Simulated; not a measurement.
Starting geometry of a relaxation of a model of amorphous In9Ga9Zn9O36H4, as a machine-learned potential (CHGNet) left it. It is a model cell: composition and starting density were chosen by hand, and all elements were melted together. Formal charges leave 4 electrons over.

```xyz
67
Lattice="9.3417 0.0000 0.0000 0.0000 9.3417 0.0000 0.0000 0.0000 9.3417" Properties=species:S:1:pos:R:3 pbc="T T T"
In     5.7257     1.1709     4.2900
In     2.5640     7.2062     2.0485
In     3.0194     5.2457     4.8314
In     7.4592     2.0785     7.0510
In     5.7513     0.5435     0.8442
In     6.1947     8.1088     6.7481
In     0.5763     5.7843     9.1453
In     9.1083     6.2234     5.9554
In     4.4594     4.0468     1.3817
Ga     3.1170     8.4673     5.4927
Ga     1.6847     3.5035     7.2694
Ga     2.5100     2.0822     4.2760
Ga     7.5041     8.1554     3.3657
Ga     0.2259     0.0175     5.5969
Ga     7.6823     2.9414     1.0098
Ga     9.1055     3.1482     4.6452
Ga     4.4885     2.1575     7.2611
Ga     0.1282     0.8222     2.0348
Zn     2.7024     8.8922     8.3610
Zn     6.5681     4.4988     5.4409
Zn     8.3566     5.5176     2.4645
Zn     6.5777     5.1046     8.3821
Zn     8.9063     9.2963     8.6747
Zn     3.5965     6.1485     8.0230
Zn     2.4842     1.9555     0.5158
Zn     1.4218     3.8701     2.1465
Zn     5.3308     6.5337     3.5293
O      3.9967     1.1679     8.8213
O      5.9588     2.6066     1.7206
O      7.6479     0.2707     2.2447
O      7.2703     2.5765     4.9247
O      9.3383     3.0987     6.6120
O      7.5154     1.5126     9.1196
O      0.6603     1.3786     4.3840
O      5.0186     5.5367     5.1489
O      5.6334     0.9185     6.4552
O      7.1643     6.1966     6.8465
O      2.3498     5.2189     6.8565
O      8.9509     7.9308     4.5238
O      6.0698     8.3600     4.5575
O      3.7831     5.5391     2.6617
O      1.7438     9.1201     6.6064
O      4.0702     7.8454     6.9727
O      7.9853     4.6487     0.3907
O      6.1168     8.1396     8.9965
O      2.5011     7.2063     4.3186
O      8.3298     4.9008     4.3760
O      2.9645     2.5295     6.2504
O      8.7185     7.5121     0.0684
O      4.2942     8.6678     1.9847
O      8.1855     0.0263     6.8385
O      1.5960     3.7849     4.2346
O      3.6021     0.5765     4.3640
O      1.0000     0.7498     0.3407
O      4.9107     5.5065     9.2931
O      2.9972     2.6092     2.3179
O      2.3349     7.1778     9.2597
O      1.1733     8.7248     2.5826
O      1.7996     3.7115     9.1222
O      9.1015     2.6756     2.2107
O      5.8552     3.4767     7.3524
O      0.8918     5.7105     1.9105
O      6.8825     6.7237     2.4007
H      0.7974     8.2838     3.3916
H      5.5712     7.3888     0.0018
H      4.0333     9.2098     2.7774
H      7.7418     7.3966     0.1300
```

Calculation: PBE, scalar-relativistic without spin-orbit coupling (plane waves to 420 eV, PAW). Sampling: the zone centre alone; Fermi-Dirac width 0.02 eV; no spin polarisation. The cell may change its shape at fixed volume.

Bonds are counted up to In-In 3.12 Å, In-Ga 2.90 Å, In-Zn 2.90 Å, In-O 2.64 Å, In-H 2.08 Å, Ga-Ga 2.68 Å, Ga-Zn 2.68 Å, Ga-O 2.56 Å, Ga-H 1.84 Å, Zn-Zn 2.68 Å, Zn-O 2.42 Å, Zn-H 1.84 Å, O-O 1.58 Å, O-H 1.16 Å, H-H 0.90 Å. Two cations that share two anions don't count as bonded, nor two that share one unless they lie closer than In-In 3.04 Å, In-Ga 2.82 Å, In-Zn 2.82 Å, Ga-Ga 2.61 Å, Ga-Zn 2.61 Å, Zn-Zn 2.61 Å.

What does the relaxation do?

The energy falls by 37 meV/atom in 32 steps, and the largest force component goes from 1.10 to 0.016 eV/Å. The run converged. Stress components of up to 3.3 GPa stay. Mean coordination at one set of cut-offs (metal atoms count anions alone where O, N, F or Cl are present): In 5.00 to 5.11, Ga 4.44 to 4.56, Zn 4.22 to 4.22, O 3.53 to 3.58, H 1.00 to 1.00.

Which 12 atoms move most, and how (Å, apart from the cell's own change and a common shift)?


| atom | dx | dy | dz |
|---|---|---|---|
| O35 | -0.17 | -1.49 | -0.91 |
| Zn27 | -0.17 | 0.69 | -0.63 |
| O58 | -0.66 | -0.43 | 0.13 |
| In9 | 0.23 | 0.12 | 0.58 |
| H67 | 0.16 | -0.02 | 0.58 |
| O39 | -0.16 | -0.03 | 0.56 |
| O37 | -0.39 | -0.13 | -0.22 |
| Ga18 | 0.04 | 0.10 | 0.45 |
| O30 | -0.01 | 0.15 | 0.43 |
| O54 | -0.05 | 0.05 | 0.43 |
| Zn19 | 0.37 | -0.14 | -0.13 |
| O41 | -0.06 | 0.38 | -0.09 |
